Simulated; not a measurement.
System: SnTe (model structure, within 0.1 Å of P6₃/mmc, No. 194, 4 atoms in the cell). Method: r²SCAN+SOC (PAW).

Run with plane-wave cutoff 560 eV, 6×6×6 k mesh, Fermi–Dirac smearing 0.01 eV, PAW data made under PBE.

Cell (relaxed with PBEsol):

```yaml
crystal:
  lattice:
    - [5.32739, 0.00000, 0.00000]
    - [-2.66370, 4.61366, 0.00000]
    - [0.00000, 0.00000, 6.34846]
  atoms:
    - { symbol: Sn, position: [0.66667, 0.33333, 0.06256] }
    - { symbol: Sn, position: [0.33333, 0.66667, 0.56256] }
    - { symbol: Te, position: [0.66667, 0.33333, 0.56264] }
    - { symbol: Te, position: [0.33333, 0.66667, 0.06264] }
```

Problem. Give the computed band gap, smallest direct gap on the k points sampled and Γ–Γ gap.

Solution. 
* **band gap**: 0.09 eV (indirect)
* **smallest direct gap on the k points sampled**: 0.19 eV
* **Γ–Γ gap**: 2.48 eV

Note: cell and atoms aren't relaxed at this level (pressure 1.3 GPa).

The computed numbers hold no vibrational or temperature effects.

The result took very roughly 7 core-minutes.

A model structure was made by putting elements into a prototype or built by hand; it is no filed structure, need not be a known phase, and can be a saddle point held by its symmetry.

The program is an electronic-structure code.
